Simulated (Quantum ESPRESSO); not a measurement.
Quantum ESPRESSO run on LiI (Fm-3m, 2 atoms in the cell): self-consistent single point.

Computed with PBE, SSSP 1.1.2 precision (PBE) pseudopotentials (plane waves; Quantum ESPRESSO).

The change in words: lattice scaled by 0.98. Reference geometry:
```
CELL_PARAMETERS angstrom
     -2.92748     0.00000     2.92748
      0.00000     2.92748     2.92748
     -2.92748     2.92748     0.00000
ATOMIC_POSITIONS crystal
  Li 0.00000 0.00000 0.00000
  I  0.50000 0.50000 0.50000
```

Reference input (self-consistent single point, DFT, PBE, plane waves, SSSP 1.1.2 precision (PBE) pseudopotentials): ecutwfc = 50 Ry; ecutrho = 400 Ry; occupations = fixed; potentials = {Li: li_pbe_v1.4.uspp.F.UPF, I: I.pbe-n-kjpaw_psl.0.2.UPF}; K_POINTS = automatic 8 8 8 0 0 0; nbnd = 9; conv_thr = 1e-10 Ry; mixing_beta = 0.7. This run's input differs from it in these lines:

```diff
@@ -11,3 +11,3 @@
     ibrav = 2,
-    A = 5.854952000,
+    A = 5.737852000,
     nat = 2,
```

Output (repeated stretches shortened):

```
     Self-consistent Calculation

     iteration #  1     ecut=    50.00 Ry     beta= 0.70

---- Real-time Memory Report at c_bands before calling an iterative solver
            90 MiB given to the printing process from OS
            56 MiB allocation reported by mallinfo(arena+hblkhd)
------------------

     Threshold (ethr) on eigenvalues was too large:
     Diagonalizing with lowered threshold

---- Real-time Memory Report at c_bands before calling an iterative solver
           100 MiB given to the printing process from OS
            72 MiB allocation reported by mallinfo(arena+hblkhd)
------------------

   [... lines left out ...]

---- Real-time Memory Report at c_bands before calling an iterative solver
           104 MiB given to the printing process from OS
            76 MiB allocation reported by mallinfo(arena+hblkhd)
------------------

     total energy              =    -393.55588712 Ry
     estimated scf accuracy    <          2.5E-10 Ry

     iteration #  8     ecut=    50.00 Ry     beta= 0.70

---- Real-time Memory Report at c_bands before calling an iterative solver
           106 MiB given to the printing process from OS
            77 MiB allocation reported by mallinfo(arena+hblkhd)
------------------
     End of self-consistent calculation

     highest occupied, lowest unoccupied level (ev):     3.8760    8.1769

!    total energy              =    -393.55588712 Ry
     estimated scf accuracy    <          5.7E-11 Ry

      -> PAW hartree energy AE =       9.96141406 Ry
      -> PAW hartree energy PS =     -10.02499560 Ry
      -> PAW xc energy AE      =    -361.01825036 Ry
      -> PAW xc energy PS      =      40.55207541 Ry
      -> total E_H with PAW    =       5.04092114 Ry
      -> total E_XC with PAW   =    -365.72752841 Ry

     convergence has been achieved in   8 iterations

     Forces acting on atoms (cartesian axes, Ry/au):

     atom    1 type  1   force =     0.00000000    0.00000000    0.00000000
     atom    2 type  2   force =     0.00000000    0.00000000    0.00000000

     Total force =     0.000000     Total SCF correction =     0.000000

          total   stress  (Ry/bohr**3)                   (kbar)     P=       38.71
   0.00026313   0.00000000   0.00000000           38.71        0.00        0.00
   0.00000000   0.00026313  -0.00000000            0.00       38.71       -0.00
   0.00000000  -0.00000000   0.00026313            0.00       -0.00       38.71

   JOB DONE.
```

The run converged in 8 iterations. Against the reference run the free energy rises by 26.5 meV/atom, the pressure goes from 1.94 to 3.87 GPa and the gap on the mesh moves little (4.306 to 4.301 eV).

The starting cell comes from a database of computed structures (which also holds hypothetical and non-ambient phases and stackings), without a prior relaxation at this level. Its lattice was rescaled by a random factor within 2.5 % of one. For this run, on top of that: lattice scaled by 0.98. Spin-orbit coupling is off. With a pressure of about 4 GPa the cell is away from its equilibrium volume at this level.
